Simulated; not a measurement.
# F on the 1x1 (0001) surface of hexagonal WC (cut with top plane W), one in a 1x1 cell, started at the site 'bridge W-W (span 2.9 Å)'

Host crystal: hexagonal WC, a metal or without a clear band gap (PBE).

Level of theory: PBE (plane waves to 420 eV, PAW).

Set-up: 8 atoms, 8.4 Å thick at the start under the adsorbate (thin: gaps and levels are the slab's own); mesh 12x12x1; 0.1 eV smearing; dipole correction on; 3 atoms held, the rest relaxed; held to the start's symmetry, so lower structures may exist; no spin, no spin-orbit, no U, no dispersion correction. At the end it is bonded to 2 W, having slid 0.26 Å sideways off the bridge; whether this is a true minimum was not checked. In PBE this state lies 0.03 eV over the lowest of the starts that converged ('hollow W-W-W').

```json
{
  "adsorption energy against ½ F2(g)": "-3.46 eV",
  "work_function_of_the_top_face": "5.45 eV",
  "change_of_the_work_function": "0.55 eV",
  "change_of_the_step_from_the_bottom_to_the_top_vacuum_level_against_the_clean_slab": "0.56 eV",
  "energy_released_by_relaxation": "0.095 eV",
  "height of the binding atom over the mean of the host atoms within 0.3 Å of the top one": "1.565 Å",
  "nearest host atoms of the binding atom (each atom of the cell once, at its nearest image; further images left out)": "W at 2.16 Å, C at 2.97 Å, W at 4.61 Å",
  "largest_move_of_a_host_atom": "0.01 Å",
  "cost": "very roughly 2.4 core-minutes"
}
```

A negative adsorption energy means that the adsorbate is more stable on the surface than in its reference.
